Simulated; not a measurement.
PBE against r2SCAN: AgCl, pressure 4.2 GPa

Base system: AgCl in the rock salt structure (space group Fm-3m, No. 225; a = 5.611 Å).

(Cell as relaxed with PBE.)

Levels (PAW): PBE (420 eV, spin-orbit coupling left out); r2SCAN (500 eV, no spin-orbit coupling).

Each level relaxes its own structure.

```
base                      PBE    r2SCAN
-------------------  --------  --------
volume per atom      22.09 Å³  21.31 Å³
lattice parameter a   5.611 Å   5.545 Å
band gap              0.92 eV   1.48 eV
```

Perturbation: a hydrostatic pressure of 4.2 GPa.

| quantity | PBE | r2SCAN |
|---|---|---|
| shortest interatomic distance | 2.731 Å | … |
| valley order (the lowest conduction-band minima on the path, energy above the VBM, named in the base's zone) | Γ 0.90 eV; X along ⟨100⟩ 2.30 eV | … |
| mean gap deformation potential ΔEg/Δln V | +0.2 eV | … |

Problem. Predict the r2SCAN column.

Solution. 
- shortest interatomic distance, r2SCAN: 2.709 Å
- valley order (the lowest conduction-band minima on the path, energy above the VBM, named in the base's zone), r2SCAN: Γ 1.49 eV; X along ⟨100⟩ 2.84 eV
- mean gap deformation potential ΔEg/Δln V, r2SCAN: -0.1 eV

PBE's shortest interatomic distance lies 0.022 Å above r2SCAN's (0.8 %); both order the valleys alike; PBE's mean gap deformation potential ΔEg/Δln V lies 0.37 eV above r2SCAN's. Neither level is exact; r2SCAN is the comparison here, not a measurement.

Load acts through the strain it causes; cell and atoms are relaxed under it. No phonon test of stability was made.
